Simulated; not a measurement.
Consider the following.

```
CELL_PARAMETERS angstrom
      4.01340     0.00000     0.00000
      0.00000     4.01340     0.00000
      2.00670     2.00670     2.83790
ATOMIC_POSITIONS crystal
  Al 0.00000 0.00000 0.00000
  As 0.25000 0.75000 0.50000
```

Space group of this cell: F-43m, zinc blende. The cell is taken as given.

Level of theory: PBEsol (plane waves, PAW).

The current runs along the normal of the first two printed vectors; no spin-orbit coupling. Scaled by the factor s: all lengths (ions clamped). The meshes follow the cell: 12×12×12 and 8×8 across at s = 0.98, 10×10×10 and 8×8 across at s = 1.00, 10×10×10 and 8×8 across at s = 1.02.

```
s     mean pressure (GPa)  slowest mid-gap decay constant κ (1/Å)
----  -------------------  --------------------------------------
0.98                  4.9                                       ?
1.00                  0.0                                   0.112
1.02                 -3.8                                   0.092
```

Question: Take the slope of the slowest mid-gap decay constant κ against ln s from the two given rows, extrapolate to s = 0.98, and say what the run there gives.

Answer: Slope = (0.092 − 0.112) / ln 1.02 = -1.01 1/Å. The line gives 0.112 + (-1.01) × ln 0.98 = 0.132 1/Å. The run gives 0.124 1/Å, 0.008 1/Å under the line, 41 % of the predicted step.
